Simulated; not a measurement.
Step 3 of a relaxation of a melt-quenched model of amorphous silicon oxynitride (Si30O12N32). It is a model cell: composition and starting density were chosen by hand, and all elements were melted together.

```
N16O6Si15
1.0
    9.92543     0.00000     0.00000
    0.00000     9.92543     0.00000
    0.00000     0.00000     9.92543
Si O N
30 12 32
Direct
  0.29946   0.70859   0.82982
  0.54004   0.00667   0.13258
  0.64845   0.79764   0.63883
  0.46811   0.99134   0.45915
  0.62447   0.15091   0.58580
  0.56777   0.71256   0.18441
  0.82985   0.56442   0.60738
  0.94697   0.22761   0.80304
  0.04435   0.38292   0.64354
  0.07512   0.67315   0.75684
  0.86001   0.73089   0.16711
  0.10749   0.11776   0.12453
  0.01430   0.93048   0.89909
  0.68464   0.36100   0.82452
  0.36008   0.15341   0.23306
  0.92483   0.47006   0.29424
  0.83881   0.97702   0.16246
  0.22197   0.29848   0.90433
  0.67175   0.47866   0.11974
  0.17831   0.30235   0.34800
  0.30940   0.02853   0.92762
  0.82587   0.15519   0.00589
  0.43237   0.72362   0.45533
  0.72029   0.37129   0.40158
  0.55010   0.50589   0.60361
  0.43484   0.46707   0.32701
  0.45229   0.50255   0.98843
  0.51514   0.80742   0.90566
  0.27838   0.50621   0.57565
  0.42280   0.23818   0.69703
  0.31975   0.41955   0.95430
  0.64072   0.83756   0.80023
  0.92026   0.26557   0.64187
  0.79117   0.72737   0.59864
  0.82060   0.85829   0.27497
  0.96117   0.62181   0.22904
  0.90929   0.85307   0.05327
  0.16057   0.66096   0.90972
  0.71840   0.21348   0.46671
  0.35981   0.87223   0.49073
  0.15153   0.25476   0.04405
  0.62427   0.95453   0.55478
  0.84669   0.48045   0.45550
  0.82406   0.30041   0.90803
  0.09123   0.32429   0.80116
  0.76664   0.39037   0.23138
  0.70155   0.06015   0.08926
  0.01514   0.82899   0.77018
  0.60336   0.41955   0.96869
  0.36429   0.87931   0.85168
  0.44818   0.64616   0.89702
  0.31788   0.17510   0.82071
  0.04777   0.36726   0.27706
  0.45284   0.13577   0.55566
  0.40363   0.09228   0.06783
  0.52367   0.68150   0.60049
  0.14981   0.99482   0.99726
  0.60105   0.22722   0.73927
  0.40932   0.41482   0.66163
  0.16876   0.37628   0.52522
  0.71957   0.64684   0.11833
  0.23432   0.64409   0.67583
  0.56968   0.44398   0.43598
  0.91437   0.07281   0.87325
  0.49501   0.53575   0.16621
  0.34916   0.32107   0.29421
  0.33840   0.57767   0.42424
  0.69833   0.48052   0.69427
  0.49040   0.05012   0.29768
  0.93562   0.11533   0.14432
  0.19325   0.12681   0.27778
  0.98007   0.54480   0.68645
  0.54421   0.76100   0.33820
  0.53820   0.84276   0.07353
```

Method: PBE, scalar-relativistic without spin-orbit coupling (plane waves to 420 eV, PAW). Sampling: the zone centre alone; Fermi-Dirac width 0.02 eV; no spin polarisation.

### Question
List the forces that the calculation returns.

### Answer

```tsv
atom	Fx	Fy	Fz
Si1	-0.02	0.03	-0.01
Si2	-0.03	-0.03	0.02
Si3	-0.03	-0.02	-0.01
Si4	-0.07	0.06	-0.19
Si5	0.00	-0.41	0.03
Si6	-0.04	-0.07	0.05
Si7	0.02	0.04	0.04
Si8	0.01	-0.11	0.01
Si9	-0.14	0.01	0.00
Si10	0.09	0.04	0.11
Si11	-0.13	-0.04	0.02
Si12	0.00	0.01	0.03
Si13	-0.06	-0.21	0.24
Si14	0.00	-0.14	0.01
Si15	-0.01	0.09	0.00
Si16	0.07	-0.02	0.25
Si17	-0.06	0.21	0.09
Si18	0.09	-0.08	0.01
Si19	0.11	-0.02	-0.07
Si20	-0.19	0.08	0.26
Si21	-0.02	0.02	0.01
Si22	0.00	-0.01	0.03
Si23	-0.06	-0.06	-0.03
Si24	-0.03	-0.08	0.03
Si25	-0.02	-0.06	-0.01
Si26	-0.06	-0.10	0.01
Si27	0.04	-0.07	-0.11
Si28	-0.08	-0.01	0.00
Si29	0.07	-0.02	-0.02
Si30	0.06	-0.03	-0.05
O31	-0.10	0.15	0.09
O32	0.03	-0.01	0.06
O33	-0.01	0.00	-0.04
O34	-0.05	-0.02	-0.09
O35	0.04	-0.02	-0.12
O36	0.12	0.04	-0.01
O37	0.21	-0.03	-0.20
O38	0.05	0.04	-0.02
O39	0.05	0.09	-0.09
O40	-0.05	-0.03	0.06
O41	0.02	-0.12	-0.14
O42	0.19	0.18	0.08
N43	0.06	-0.06	0.01
N44	-0.06	0.11	0.02
N45	0.03	0.11	-0.04
N46	-0.05	0.02	0.01
N47	0.05	-0.03	-0.04
N48	-0.13	0.08	-0.16
N49	-0.05	-0.03	0.03
N50	-0.04	-0.06	0.01
N51	0.02	-0.01	0.04
N52	-0.01	-0.04	0.09
N53	0.04	-0.05	-0.37
N54	-0.15	0.10	0.03
N55	-0.12	0.05	-0.06
N56	0.04	0.05	0.06
N57	0.06	0.04	0.01
N58	0.05	0.07	0.06
N59	-0.02	0.03	-0.02
N60	0.01	-0.03	-0.11
N61	0.05	0.01	0.02
N62	-0.01	-0.02	0.06
N63	0.06	0.05	0.00
N64	0.01	0.06	-0.10
N65	-0.01	0.15	-0.01
N66	0.07	0.04	-0.06
N67	0.04	0.02	-0.01
N68	-0.01	0.09	0.00
N69	0.07	-0.03	0.12
N70	-0.02	-0.09	0.06
N71	-0.01	0.00	0.06
N72	-0.01	-0.05	-0.03
N73	0.02	0.12	-0.02
N74	0.02	0.01	0.00
```
(forces in eV/Å)
